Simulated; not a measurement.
Run on Te2Ru (Pnnm, 6 atoms in the cell): relaxation of cell and atoms.

Method: PBEsol, PAW files made with PBE (plane waves).

```
CELL_PARAMETERS angstrom
      5.27597     0.00000     0.00000
      0.00000     6.37117     0.00000
      0.00000     0.00000     3.99973
ATOMIC_POSITIONS crystal
  Te 0.21981 0.36691 0.00000
  Te 0.78019 0.63309 0.00000
  Te 0.71981 0.13309 0.50000
  Te 0.28019 0.86691 0.50000
  Ru 0.00000 0.00000 0.00000
  Ru 0.50000 0.50000 0.50000
```

Reference input (self-consistent single point, DFT, PBEsol, plane waves, PAW files made with PBE): kpoints.mp_grid.grid = 3 3 4; hamiltonian.xc = pbesol; hamiltonian.pseudopotentials = {kind: paw} (an earlier, softer set of the program's PAW files); scf.occupations.method = fermi_dirac; scf.occupations.width = 0.01 eV. This run's input differs from it in these lines:

```diff
@@ -19,2 +19,4 @@
   occupations: { method: fermi_dirac, width: 0.01 }
+relax:
+  cell: {}
 output:
```

The program printed (abridged):

```
   [... SCF lines of the steps left out ...]
relax step   1: F+E_penalty+E_count = -39241.56025319 eV  Δ(F+E_penalty+E_count) = +0.000e0 eV  max|allowed force component| = 1.107e-1 eV/Å  Δτ_max = 0.0000 Å  P = +0.524 GPa  Ω = 134.448 Å³  (8 SCF iters, dr2 threshold 1.00e-7 eV, accepted)
relax step   2: F+E_penalty+E_count = -39241.53757932 eV  Δ(F+E_penalty+E_count) = +2.267e-2 eV  max|allowed force component| = 2.816e-1 eV/Å  Δτ_max = 0.0457 Å  P = -1.056 GPa  Ω = 136.458 Å³  energy of the carried Pulay correction = -1.050e-3 eV  [...]
   [... lines left out ...]
relax step   4: F+E_penalty+E_count = -39241.56478705 eV  Δ(F+E_penalty+E_count) = -3.941e-5 eV  max|allowed force component| = 2.054e-3 eV/Å  Δτ_max = 0.0012 Å  P = -0.000 GPa  Ω = 135.051 Å³  energy of the carried Pulay correction = -3.171e-4 eV  [...]
relax step   5: F+E_penalty+E_count = -39241.56505737 eV  Δ(F+E_penalty+E_count) = -2.703e-4 eV  max|allowed force component| = 2.062e-3 eV/Å  Δτ_max = 0.0000 Å  P = +0.000 GPa  Ω = 135.051 Å³  stress off target by 3.15e-2 GPa  SCF on the basis [...]
basis re-selected at this cell: Δ(F+E_penalty+E_count) = -2.703e-4 eV, ΔP = +0.001 GPa vs the last step
the relaxation is at rest under the 8 symmetry operations that the run kept from its start: a minimum is not shown …
Stability not checked: this state was not tested for a lower state beside it, because too few of the mixer's solves of this state at the end of the SCF gave a …
Free energy (F): -39241.565057 eV
Internal energy: -39241.565057 eV  (E = F + TS)
   [... lines left out ...]
Fermi energy:    14.468598 eV
  cell:  # Å, volume = 135.0515 Å³
   [... lines left out ...]
    - { symbol: Te, position: [0.7779942312544423, 0.6338540990564291, 6.756445124364515e-20] }
    - { symbol: Te, position: [0.7220057687455578, 0.1338540990564291, 0.5] }
    - { symbol: Te, position: [0.27799423125444217, 0.866145900943571, 0.5] }
    - { symbol: Ru, position: [3.424968178013784e-21, -2.2689741272916728e-20, -4.0175191089559136e-36] }
    - { symbol: Ru, position: [0.5, 0.5000000000000001, 0.5] }
```

The run converged.  The full log also holds: “iter 5 did not close the SCF: its close was put off for the readings that it lacked (scf_convergence_deferred on its scf_iter line)”. The full log also holds: “iter 4 did not close the SCF: its close was put off for the readings that it lacked (scf_convergence_deferred on its scf_iter line)”.

Summary of the result:
```
Property                                                                                                                Result
------------------------------------------------  ----------------------------------------------------------------------------
Free energy E − TS (on the zero of these files)                                                                 -39241.5651 eV
Top of the valence band (on the code's own zero)                                                                      14.23 eV
Gap on the k-point mesh                                                                                                0.49 eV
Pressure                                                                                                              0.00 GPa
Largest force (vector length)                                                                                       0.003 eV/Å
Final cell                                        a = 5.2613 Å, b = 6.3834 Å, c = 4.0212 Å, α = 90.00°, β = 90.00°, γ = 90.00°
Final volume per atom                                                                                                 22.51 Å³
Relaxation steps                                                                                                             5
```

The starting cell comes from a database of computed structures (which also holds hypothetical and non-ambient phases and stackings), without a prior relaxation at this level. Its lattice was rescaled by a random factor within 2.5 % of one. Spin-orbit coupling is off. The relaxation keeps the symmetry of its start, so its end need not be a minimum. The program's pressure includes its estimate of the finite-basis (Pulay) stress.

Cost on one core of a shared machine: roughly 50 s.

Keys are those of the program.
